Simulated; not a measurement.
Step 1 of the relaxation of H interstitial started on Se in zinc-blende CdSe, charge +1: positions (Å) and forces (eV/Å). Method: PBE, PAW (plane waves to 420 eV). 2×2×2 shifted k-points, no spin polarisation. The relaxation began from host sites, with small random moves. Other starts of this defect can end lower.

```
65
Lattice="12.3920 0.0000 0.0000 0.0000 0.0000 -12.3920 0.0000 12.3920 0.0000" Properties=species:S:1:pos:R:3:forces:R:3 pbc="T T T"
Cd     0.0436    -0.0139     0.0388   -0.0090    0.0198    0.0193
Cd    -0.0545     3.0741    -3.1057   -0.2744   -0.4758   -0.7085
Cd     3.1058     3.1378    -0.0442    0.6991   -0.5104    0.5731
Cd     3.0950    -0.0008    -3.1064    0.0105   -0.0676    0.0077
Se     1.5094     4.6710    -1.5871   -0.2639   -0.2012    0.1384
Se     1.5473     1.5465    -4.6555   -0.0343    0.1235    0.1663
Se     4.6407     1.5501    -1.5427   -0.0908    0.0900   -0.0879
Se     4.6474     4.6408    -4.6405   -0.2377   -0.0252    0.1940
Cd    -0.0565     6.2155    -0.0048   -0.1402    0.8073    0.3999
Cd    -0.0083     9.2905    -3.0978    0.0273    0.1395    0.0459
Cd     3.1012     9.2896     0.0071   -0.0401    0.0947    0.0455
Cd     3.0952     6.1917    -3.0906    0.9440    0.9039   -0.9531
Se     1.5502    10.8444    -1.5402    0.0413   -0.0558   -0.0665
Se     1.5408     7.7486    -4.6464    0.0212   -0.2228    0.2419
Se     4.6414     7.7429    -1.5557   -0.1978   -0.2089    0.1002
Se     4.6477    10.8391    -4.6551   -0.0132    0.0227    0.0763
Cd    -0.0002     0.0066    -6.2021   -0.0361   -0.0806    0.0042
Cd    -0.0376     3.0922    -9.2476    0.1571    0.0874   -0.1269
Cd     3.0919     3.0916    -6.1977   -0.0037    0.0060   -0.0556
Cd     3.1051     0.0000    -9.2995    0.1356   -0.0660    0.1189
Se     1.5577     4.6491    -7.7444   -0.0917    0.0188    0.0286
Se     1.5971     1.5701   -10.8141   -0.2840    0.2624   -0.2868
Se     4.6445     1.5516    -7.7367    0.0020    0.0022   -0.0125
Se     4.6446     4.6499   -10.8348   -0.0828   -0.0061   -0.1796
Cd    -0.0023     6.2028    -6.1906    0.0021   -0.0668   -0.1287
Cd     0.0054     9.2879    -9.2978   -0.0867    0.0620    0.0548
Cd     3.0955     9.3024    -6.1980    0.1241    0.0186   -0.0814
Cd     3.1027     6.1899    -9.2987   -0.0219    0.0771    0.0825
Se     1.5547    10.8493    -7.7478   -0.0632   -0.0350   -0.0028
Se     1.5405     7.7427   -10.8411    0.0380   -0.1499   -0.1556
Se     4.6488     7.7400    -7.7377   -0.0391    0.0008   -0.0239
Se     4.6512    10.8479   -10.8367   -0.0099   -0.0686   -0.0615
Cd     6.1946    -0.0055    -0.0070    0.0301    0.0206    0.1173
Cd     6.2007     3.0919    -3.0934    0.0599    0.0121    0.0663
Cd     9.3502     3.0803    -0.0113   -0.2699   -0.0363   -0.0232
Cd     9.2852    -0.0009    -3.0999   -0.1222   -0.1093   -0.1480
Se     7.7529     4.6499    -1.5521    0.0253   -0.0529    0.0747
Se     7.7369     1.5529    -4.6466    0.0556    0.0056    0.0229
Se    10.8552     1.4969    -1.5761    0.1725    0.1977    0.2896
Se    10.8488     4.6450    -4.6404    0.0267    0.0525    0.0073
Cd     6.1890     6.1976     0.0054    0.1131   -0.0574   -0.0025
Cd     6.1899     9.2913    -3.0920    0.0770    0.0711   -0.1625
Cd     9.2970     9.2965     0.0081   -0.0842    0.0167    0.0242
Cd     9.3005     6.1964    -3.1041   -0.1173    0.0344    0.0112
Se     7.7363    10.8449    -1.5502    0.0278   -0.0603    0.0097
Se     7.7368     7.7434    -4.6504    0.0541    0.0057    0.0542
Se    10.8471     7.7529    -1.5477   -0.0536   -0.0340   -0.1071
Se    10.8425    10.8454    -4.6383    0.0278    0.0039   -0.0552
Cd     6.2012     0.0073    -6.1956   -0.0250   -0.0371   -0.0264
Cd     6.1919     3.0944    -9.2868    0.0359   -0.0638    0.0190
Cd     9.2946     3.0988    -6.1871   -0.0546   -0.0275   -0.0491
Cd     9.2881    -0.0031    -9.3000   -0.0515   -0.0315    0.0138
Se     7.7394     4.6536    -7.7424    0.0659   -0.0768   -0.0185
Se     7.7410     1.5479   -10.8350    0.0800    0.0940   -0.1378
Se    10.8352     1.5448    -7.7467   -0.0773   -0.0178    0.0654
Se    10.8651     4.6786   -10.8890   -0.0211   -0.3066    0.2364
Cd     6.2015     6.1890    -6.1950    0.0019    0.1385   -0.0340
Cd     6.2041     9.2974    -9.2922   -0.0431   -0.0136    0.0378
Cd     9.2969     9.3025    -6.1965   -0.0485    0.0004   -0.0046
Cd     9.2868     6.2013    -9.2950   -0.0118    0.0232    0.0310
Se     7.7366    10.8462    -7.7444    0.0701    0.0033    0.0186
Se     7.7433     7.7395   -10.8361   -0.0054    0.0298   -0.0915
Se    10.8368     7.7385    -7.7445    0.0532    0.0159   -0.0006
Se    10.8363    10.8455   -10.8485    0.0831    0.0011    0.0532
H      0.7260     3.8098    -0.6722   -0.2564   -0.2972    0.3423
```

The cell's energy here lies 0.81 eV above the relaxed end, reached after 7 steps.
